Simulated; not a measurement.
**A computed series for CaWO4: pressure series**

Consider CaWO4 (space group I4_1/a, No. 88).

```cif
data_Ca2O8W2
_chemical_formula_sum 'Ca2 W2 O8'
_space_group_name_H-M_alt 'P 1'
_space_group_IT_number 1
_cell_length_a 6.72987
_cell_length_b 6.72987
_cell_length_c 6.72987
_cell_angle_alpha 134.331
_cell_angle_beta 134.331
_cell_angle_gamma 66.572
loop_
_space_group_symop_operation_xyz
  'x, y, z'
loop_
_atom_site_label
_atom_site_type_symbol
_atom_site_fract_x
_atom_site_fract_y
_atom_site_fract_z
_atom_site_occupancy
Ca1 Ca 0.25000 0.75000 0.50000 1
Ca2 Ca 0.50000 0.50000 0.00000 1
W1 W 0.75000 0.25000 0.50000 1
W2 W 0.00000 0.00000 0.00000 1
O1 O 0.15462 0.75725 0.08592 1
O2 O 0.50725 0.92133 0.10263 1
O3 O 0.67133 0.06870 0.91408 1
O4 O 0.81870 0.40462 0.89737 1
O5 O 0.59538 0.49275 0.41408 1
O6 O 0.24275 0.32867 0.39737 1
O7 O 0.07867 0.18130 0.58592 1
O8 O 0.93130 0.84538 0.60263 1
```

Cell and atoms are relaxed at each pressure.

Method: PBEsol (plane waves to 420 eV, PAW, no spin-orbit coupling).

| P (GPa) | V (Å³/atom) |
|---|---|
| -2.00 | 13.129 |
| -1.00 | 12.952 |
| 0.90 | 12.654 |
| 2.10 | 12.483 |
| 4.49 | 12.177 |
| 8.99 | 11.693 |
| 14.98 | 11.177 |
| 22.50 | 10.666 |
| 29.99 | 10.255 |

Question: Fit a third-order Birch–Murnaghan equation of state.

Answer: Least squares on P(V) = (3B₀/2)[(V₀/V)^(7/3) − (V₀/V)^(5/3)]·[1 + (3/4)(B₀′ − 4)((V₀/V)^(2/3) − 1)] gives V₀ = 12.79 Å³/atom, B₀ = 81 GPa and B₀′ = 4.6.

Load acts through the strain it causes; cell and atoms are relaxed under it. No phonon test of stability was made. No other phases were tried under pressure.

The program is a code for electronic structure.
